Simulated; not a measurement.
The parent structure is ZnS in the zinc blende structure (space group F-43m, No. 216; a = 5.4435 Å). Axes: x, y, z lie along the cube axes.

(Cell as relaxed with PBE.)

Levels (PAW, earlier PAW set): PBE (420 eV, without spin-orbit coupling); PBEsol (420 eV, no spin-orbit coupling).

Each level relaxes its own structure.

| base | PBE | PBEsol |
|---|---|---|
| volume per atom | 20.16 Å³ | 19.22 Å³ |
| lattice parameter a | 5.443 Å | 5.357 Å |
| band gap | 2.01 eV | 2.08 eV |

The change: biaxial strain −4.52 %, plane normal [110], relaxed out of plane (Cartesian); in-plane vectors clamped, the third vector and the atoms free.

```json
[
 {"quantity": "valence-band top at Γ (three highest levels, from the VBM)", "PBE": "0.00, -0.14, -0.43 eV", "PBEsol": "(withheld)"},
 {"quantity": "shift of the gap caused by the change", "PBE": "-0.05 eV", "PBEsol": "(withheld)"},
 {"quantity": "ratio −ε⊥/ε∥", "PBE": "0.81", "PBEsol": "(withheld)"},
 {"quantity": "gap character", "PBE": "direct at Γ", "PBEsol": "(withheld)"}
]
```

Given the PBE results, estimate those of PBEsol.


- valence-band top at Γ (three highest levels, from the VBM), PBEsol: 0.00, -0.16, -0.48 eV
- shift of the gap caused by the change, PBEsol: -0.09 eV
- ratio −ε⊥/ε∥, PBEsol: 0.87
- gap character, PBEsol: direct at Γ

PBE's shift of the gap caused by the change lies 0.046 eV above PBEsol's; PBE's ratio −ε⊥/ε∥ lies 0.052 below PBEsol's; the two agree on the gap character. Neither level is exact; PBEsol is the comparison here, not a measurement.

No phonon test of stability was made. Labels are those of the standard path for the cell's own space group.
